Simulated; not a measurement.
A 96-atom cell of Nb on the Zr site in polar orthorhombic ZrO2, charge −1, off equilibrium (a step of a relaxation). All values below come from PBE, PAW (plane waves to 420 eV). 2×2×2 shifted k-points, spin-polarised from a moment of 2 μB. The relaxation began from the geometry relaxed at the charge before, with small random moves.

```
96
Lattice="10.648 0.000 0.000 0.000 10.196 0.000 0.000 0.000 10.256" Properties=species:S:1:pos:R:3 pbc="T T T"
Nb     0.217     1.391     1.356
Zr     2.481     1.350     3.881
Zr     2.822     3.723     1.325
Zr     5.149     3.735     3.893
O      0.721     0.327     3.120
O      1.268     2.773     0.070
O      1.424     2.764     2.652
O      1.939     0.302     0.549
O      3.378     4.756     3.166
O      3.889     2.355     0.050
O      4.102     2.363     2.613
O      4.600     4.755     0.590
Zr     0.168     1.349     6.456
Zr     2.480     1.335     9.039
Zr     2.822     3.730     6.463
Zr     5.163     3.735     9.019
O      0.735     0.302     8.235
O      1.200     2.726     5.196
O      1.455     2.707     7.752
O      1.939     0.320     5.689
O      3.386     4.752     8.285
O      3.858     2.368     5.177
O      4.125     2.368     7.742
O      4.605     4.758     5.721
Zr     0.164     6.443     1.344
Zr     2.485     6.440     3.902
Zr     2.816     8.827     1.321
Zr     5.154     8.832     3.886
O      0.709     5.436     3.174
O      1.208     7.809     0.069
O      1.455     7.829     2.634
O      1.950     5.437     0.612
O      3.384     9.864     3.132
O      3.874     7.460     0.051
O      4.116     7.461     2.616
O      4.603     9.854     0.578
Zr     0.162     6.441     6.480
Zr     2.493     6.436     9.031
Zr     2.817     8.833     6.465
Zr     5.164     8.832     9.019
O      0.722     5.411     8.293
O      1.196     7.815     5.199
O      1.474     7.805     7.761
O      1.950     5.426     5.731
O      3.396     9.861     8.263
O      3.861     7.467     5.183
O      4.130     7.462     7.745
O      4.602     9.859     5.705
Zr     5.484     1.348     1.319
Zr     7.814     1.361     3.885
Zr     8.160     3.720     1.327
Zr    10.466     3.718     3.878
O      6.039     0.328     3.145
O      6.534     2.723     0.052
O      6.752     2.734     2.617
O      7.258     0.338     0.589
O      8.704     4.765     3.145
O      9.192     2.383     0.041
O      9.382     2.335     2.633
O      9.927     4.763     0.594
Zr     5.487     1.345     6.458
Zr     7.836     1.358     9.026
Zr     8.161     3.745     6.464
Zr    10.493     3.717     9.044
O      6.049     0.325     8.278
O      6.523     2.719     5.183
O      6.787     2.720     7.749
O      7.266     0.326     5.722
O      8.715     4.765     8.279
O      9.186     2.369     5.190
O      9.450     2.364     7.748
O      9.929     4.761     5.714
Zr     5.494     6.447     1.330
Zr     7.821     6.454     3.894
Zr     8.175     8.858     1.336
Zr    10.484     8.842     3.900
O      6.037     5.429     3.163
O      6.530     7.818     0.052
O      6.777     7.815     2.618
O      7.261     5.420     0.592
O      8.692     9.839     3.183
O      9.189     7.459     0.069
O      9.445     7.466     2.630
O      9.910     9.859     0.603
Zr     5.489     6.447     6.459
Zr     7.834     6.448     9.034
Zr     8.154     8.838     6.465
Zr    10.482     8.865     9.070
O      6.049     5.423     8.280
O      6.522     7.819     5.183
O      6.790     7.814     7.748
O      7.265     5.425     5.716
O      8.708     9.869     8.277
O      9.182     7.464     5.192
O      9.453     7.476     7.765
O      9.927     9.857     5.714
```

Which atoms (counted from 1) feel the largest forces, and how much energy is released by the end of this relaxation?


| atom | Fx | Fy | Fz | size (eV/Å) |
|---|---|---|---|---|
| Nb1 | -0.08 | -0.23 | 0.02 | 0.25 |
| Zr76 | -0.03 | 0.13 | -0.10 | 0.17 |
| Zr64 | -0.07 | -0.14 | 0.05 | 0.16 |
| Zr38 | 0.11 | 0.07 | 0.06 | 0.14 |
| Zr3 | 0.10 | -0.07 | 0.06 | 0.14 |
| Zr27 | -0.01 | 0.11 | 0.06 | 0.13 |
| O7 | -0.02 | 0.12 | 0.04 | 0.13 |
| Zr75 | 0.00 | 0.11 | 0.05 | 0.12 |
| Zr37 | -0.03 | 0.10 | -0.07 | 0.12 |
| Zr52 | -0.01 | -0.10 | -0.06 | 0.12 |
| Zr88 | -0.03 | 0.11 | 0.04 | 0.12 |
| Zr2 | -0.01 | -0.10 | -0.07 | 0.12 |
| O5 | 0.09 | 0.06 | 0.03 | 0.11 |
| Zr15 | 0.05 | -0.07 | -0.07 | 0.11 |
| Zr51 | -0.04 | -0.06 | 0.08 | 0.11 |
| Zr63 | -0.08 | -0.06 | -0.02 | 0.10 |
| O94 | 0.04 | -0.06 | 0.07 | 0.10 |
| Zr25 | -0.01 | 0.06 | 0.08 | 0.10 |
| O30 | -0.03 | -0.06 | -0.07 | 0.10 |
| Zr50 | 0.03 | -0.08 | -0.03 | 0.10 |
| Zr86 | -0.07 | 0.06 | -0.02 | 0.10 |
| O84 | 0.00 | -0.02 | -0.09 | 0.09 |
| Zr87 | 0.01 | 0.07 | -0.06 | 0.09 |
| Zr14 | 0.02 | -0.05 | 0.07 | 0.09 |
| O8 | 0.04 | 0.01 | -0.08 | 0.09 |
| Zr13 | -0.03 | -0.05 | -0.07 | 0.09 |
| Zr26 | 0.06 | 0.04 | -0.05 | 0.09 |
| O82 | 0.06 | -0.06 | 0.01 | 0.09 |
| Zr16 | 0.03 | -0.07 | 0.03 | 0.08 |
| O34 | -0.04 | -0.04 | -0.05 | 0.07 |
| O21 | -0.05 | 0.05 | 0.01 | 0.07 |
| O58 | 0.07 | -0.02 | 0.03 | 0.07 |
| O44 | -0.06 | 0.02 | 0.04 | 0.07 |
| O42 | -0.01 | -0.05 | 0.05 | 0.07 |
| Zr39 | 0.04 | 0.05 | -0.03 | 0.07 |
| O32 | -0.02 | 0.04 | -0.04 | 0.07 |
| O31 | 0.02 | -0.06 | 0.00 | 0.06 |
| Zr40 | 0.02 | 0.04 | 0.04 | 0.06 |
| O60 | 0.04 | 0.04 | -0.03 | 0.06 |
| O6 | 0.00 | 0.06 | -0.01 | 0.06 |
| O19 | -0.03 | 0.04 | 0.04 | 0.06 |
| Zr74 | -0.02 | 0.03 | -0.05 | 0.06 |
| O72 | 0.02 | 0.04 | 0.04 | 0.06 |
| Zr28 | 0.00 | 0.05 | -0.04 | 0.06 |
| O83 | -0.01 | -0.06 | 0.01 | 0.06 |
| Zr73 | -0.02 | 0.05 | 0.02 | 0.06 |
| Zr62 | -0.03 | -0.03 | 0.03 | 0.06 |
| O95 | 0.03 | -0.04 | 0.03 | 0.05 |
| O43 | 0.00 | -0.05 | 0.00 | 0.05 |
| O9 | -0.04 | 0.03 | -0.01 | 0.05 |
| Zr4 | 0.02 | -0.02 | -0.04 | 0.05 |
| O47 | -0.04 | -0.03 | 0.00 | 0.05 |
| O67 | 0.02 | 0.04 | -0.02 | 0.05 |
| O70 | 0.00 | 0.04 | 0.03 | 0.05 |
| O24 | -0.02 | 0.01 | 0.04 | 0.05 |
| O80 | 0.03 | -0.01 | -0.03 | 0.04 |
| O71 | 0.03 | 0.03 | 0.00 | 0.04 |
| O11 | -0.04 | 0.01 | 0.00 | 0.04 |
| O29 | -0.01 | 0.02 | -0.04 | 0.04 |
| Zr85 | 0.01 | 0.00 | -0.04 | 0.04 |
| O22 | 0.01 | 0.00 | 0.04 | 0.04 |
| O41 | 0.02 | 0.03 | -0.02 | 0.04 |
| O81 | -0.04 | 0.01 | 0.00 | 0.04 |
| O33 | 0.02 | -0.01 | 0.03 | 0.04 |
| O35 | -0.01 | -0.03 | 0.01 | 0.04 |
| O92 | 0.03 | -0.02 | 0.02 | 0.04 |
| O54 | 0.01 | 0.03 | -0.01 | 0.03 |
| O79 | -0.02 | -0.02 | 0.02 | 0.03 |
| O90 | 0.00 | -0.02 | 0.03 | 0.03 |
| O20 | 0.00 | -0.02 | 0.02 | 0.03 |
| O96 | 0.00 | 0.01 | 0.03 | 0.03 |
| Zr61 | 0.02 | -0.03 | 0.00 | 0.03 |
| O17 | -0.02 | -0.02 | -0.02 | 0.03 |
| O55 | 0.00 | 0.02 | -0.02 | 0.03 |
| O91 | 0.01 | -0.03 | 0.01 | 0.03 |
| O23 | 0.00 | 0.03 | 0.00 | 0.03 |
| O78 | 0.01 | -0.03 | 0.00 | 0.03 |
| Zr49 | -0.02 | 0.00 | 0.02 | 0.03 |
| O56 | -0.02 | 0.01 | 0.00 | 0.03 |
| O93 | 0.01 | -0.02 | -0.02 | 0.03 |
| O59 | 0.01 | 0.02 | 0.01 | 0.03 |
| O46 | -0.02 | -0.01 | 0.02 | 0.03 |
| O69 | 0.02 | 0.00 | -0.02 | 0.03 |
| O66 | 0.01 | 0.02 | 0.01 | 0.02 |
| O45 | -0.01 | -0.01 | -0.01 | 0.02 |
| O68 | -0.01 | 0.00 | 0.02 | 0.02 |
| O77 | 0.01 | 0.00 | -0.02 | 0.02 |
| O36 | 0.00 | -0.01 | -0.02 | 0.02 |
| O10 | -0.02 | 0.00 | 0.00 | 0.02 |
| O18 | 0.00 | 0.02 | 0.01 | 0.02 |
| O12 | 0.00 | 0.01 | -0.01 | 0.02 |
| O65 | -0.01 | 0.00 | -0.01 | 0.02 |
| O53 | 0.00 | -0.01 | 0.01 | 0.02 |
| O48 | -0.01 | 0.00 | 0.01 | 0.01 |
| O89 | 0.01 | 0.01 | 0.00 | 0.01 |
| O57 | 0.01 | 0.00 | 0.00 | 0.01 |
Relaxation lowers the energy by 0.011 eV.
